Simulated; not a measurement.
# A self-consistent single point of CoGa (P1, 2 atoms in the cell) with the unnamed code

Method of the run: PBE, PAW files (plane waves; the unnamed code).

The input file:

Unnamed-code input:
```yaml
crystal:
  lattice:
    - [2.880000, 0.000000, 0.000000]
    - [0.000000, 2.880000, 0.000000]
    - [0.000000, 0.000000, 2.880000]
  atoms:
    - { symbol: Ga, position: [0.496818, 0.532306, 0.488319] }
    - { symbol: Co, position: [0.003182, -0.032306, 0.011681] }
kpoints:
  mp_grid:
    grid: [9, 9, 9]
hamiltonian:
  xc: pbe
  pseudopotentials:
    paw: { folder: ./paw }
    kind: paw
scf:
  occupations:
    method: gaussian
    width: 0.0073 Ry
output:
  forces: true
  eigenvalues: true
  stress: true
```

Log, with long lists cut:

```
WARN basis.ecutwfc = 420 eV, the default
WARN dft: RAYON_NUM_THREADS=1 ignored (pool sized by the plan → 1); use --threads N
Pseudopotentials: kind: paw
Pseudopotential: Ga, paw, valence charge 13
Pseudopotential: Co, paw, valence charge 17
Crystal: 2 atoms, lattice volume = 23.888 Å³
Basis set: ecut = 420 eV, 461 PW (Γ), exchange–correlation on 40×40×40 points (8 copies of the dense FFT grid, shifted against one another)
Bands: 19, of which v1, the nominal top of the filled ones, is band 15 counted from 1 (14 counted from 0)
Symmetry: 1 space group operations
Space group: P1 (ITA 1), of the structure as read, at distance tolerance 2.9e-5 Å
k-points: 365 of 729 (time reversal used)
Initial density: superposition of atomic densities (chi_scale 0.1, normalization cell, long waves kept (reshape's long-wave potential 0.00 eV rms))
Initial wavefunctions: pseudopotential atomic-orbital guess
Eigensolver: davidson
Functional: x = pbe(κ = 0.804, μ = 0.2195149727645171), c = pbe(β = 0.06672455060314922)
SCF iter   1: F=—  HF=-8910.154925 eV  |F-HF|=—  |Δ(HF+E_count)|=         —  Δρ=1.50e-1  dr2=4.61e0  ethr=3.10e-3  ⟨swp⟩=5.7  Hψ=29665  notcnv=0
all-band conjugate gradients solve this SCF's bands
preconditioner: auto → none
SCF iter   2: F=—  HF=-8909.963035 eV  |F-HF|=—  |Δ(HF+E_count)|=   1.92e-1  Δρ=1.21e-1  dr2=2.98e0  ethr=3.10e-3  ⟨swp⟩=2.0  Hψ=11296  notcnv=0  defer=16
SCF iter   3: F=—  HF=-8909.837488 eV  |F-HF|=—  |Δ(HF+E_count)|=   1.26e-1  Δρ=4.81e-2  dr2=4.03e-1  ethr=3.10e-3  ⟨swp⟩=2.5  Hψ=12606  notcnv=0  defer=16
SCF iter   4: F=—  HF=-8909.568958 eV  |F-HF|=—  |Δ(HF+E_count)|=   2.69e-1  Δρ=6.83e-3  dr2=6.49e-3  ethr=1.34e-3  ⟨swp⟩=2.7  Hψ=15582  notcnv=0  defer=16
SCF iter   5: F=—  HF=-8909.572327 eV  |F-HF|=—  |Δ(HF+E_count)|=   3.37e-3  Δρ=2.29e-3  dr2=5.81e-4  ethr=2.16e-5  ⟨swp⟩=2.0  Hψ=11766  notcnv=0  defer=16
SCF iter   6: F=—  HF=-8909.572362 eV  |F-HF|=—  |Δ(HF+E_count)|=   3.42e-5  Δρ=7.23e-4  dr2=7.42e-5  ethr=1.94e-6  ⟨swp⟩=2.2  Hψ=11145  notcnv=0  defer=16
SCF iter   7: F=—  HF=-8909.572349 eV  |F-HF|=—  |Δ(HF+E_count)|=   1.30e-5  Δρ=1.13e-4  dr2=2.29e-6  ethr=2.47e-7  ⟨swp⟩=2.0  Hψ=7835  notcnv=0  defer=16
SCF iter   8: F=-8909.572348 eV  HF=-8909.572348 eV  |F-HF|=6.31e-8  |Δ(HF+E_count)|=   5.62e-7  Δρ=1.82e-5  dr2=3.98e-8  ethr=3.33e-10  ⟨swp⟩=4.8  Hψ=35420  notcnv=0
SCF 1 converged in 8 iterations: F = -8909.572348 eV  dr2 = 3.98e-8
SCF converged after 8 iterations
Free energy (F): -8909.572348 eV
Harris-Foulkes:  -8909.572348 eV  (|F-HF|=6.31e-8)
Internal energy: -8909.566602 eV  (E = F + TS)
E sigma→0 (E₀):  -8909.569475 eV
Entropy (-TS):   -0.005746 eV (-2.873 meV/atom)
Fermi energy:    16.824592 eV
--- Per-component energies (eV) ---
  E_band       = -218.469185
  E_kinetic    = 409.990506
  E_local      = -3809.178042  (includes V_loc(G=0)·N_el)
  E_nonlocal   = 348.799234
  E_hartree    = 1992.752790
  E_xc         = -156.690045
  E_vxc        = -176.349165  (∫ρ·V_xc dr)
  E_paw        = -3571.445011  (= ΣΔE_a)
  E_vpaw       = -977.226910  (= ΣTr[D̂ρ^β])
  E_aug_tail   = -0.000213  (compensation charges beyond the density's cutoff)
  E_ewald      = -4123.795820
  E_smearing   = -0.005746  (= −TS)
  E_closure    = 0.000000  (closes the sum)
  Σ components = -8909.572348   (vs F -8909.572348, Δ=0.00e0)
--- Forces (eV/Å), atoms counted from 1 ---
  atom   1  Ga     0.13261704    -1.15700109     0.47702865
  atom   2  Co    -0.13261643     1.15707103    -0.47703166
  max |Σ_I F_I| component: 6.99e-5 eV/Å
--- Stress (GPa, compression-positive) ---
        4.420081      -0.633190       0.256377
       -0.633191       2.038491      -2.286064
        0.256377      -2.286060       4.066561
  P = ⅓ Tr σ = 3.5084 GPa (35.084 kbar)
  The stress holds the Pulay correction. Without it, at fixed plane waves, as pw.x and ABINIT print it: P = 3.3778 GPa
--- Band table (eV; the first three rows and the last of 365) ---
  k-point 0: bands = ["-77.8362", "-41.1533", "-41.1510", "-41.1320", "1.6940", "1.6946", "2.0325", "2.0444", "2.0489", "4.7678", "14.2258", "14.2562", "16.0656", "16.0830", "16.0896", "22.0496", "22.0771", "22.2756", "27.6625"]
  k-point 1: bands = ["-77.8359", "-41.1563", "-41.1517", "-41.1320", "1.7002", "1.7265", "2.0236", "2.0325", "2.0481", "5.0011", "14.1942", "14.2668", "15.9166", "15.9481", "16.0907", "20.5126", "22.4581", "22.6652", "27.7372"]
  k-point 2: bands = ["-77.8351", "-41.1670", "-41.1511", "-41.1316", "1.7150", "1.8053", "1.9960", "2.0020", "2.0517", "5.7005", "13.7907", "14.3439", "15.5824", "15.6473", "16.0993", "18.2937", "23.5623", "23.6895", "27.8682"]
  k-point 364: bands = ["-77.8330", "-41.1887", "-41.1531", "-41.1331", "1.7892", "1.9093", "1.9210", "1.9811", "2.0310", "8.6996", "10.9860", "14.6243", "14.8773", "15.3524", "15.9767", "16.9666", "24.5213", "24.7916", "27.4717"]
```

The run converged in 8 iterations.

The starting cell has typed, rounded lattice constants, without a prior relaxation at this level. Its atoms were displaced at random from the sites of space group no. 221. Spin polarisation is off. The pressure of about 4 GPa belongs to the displaced atoms in this cell, and doesn't by itself tell whether the undisplaced crystal is away from its equilibrium volume. Forces in this geometry exceed 1 eV/Å. The unnamed code's pressure includes its estimate of the finite-basis (Pulay) stress.
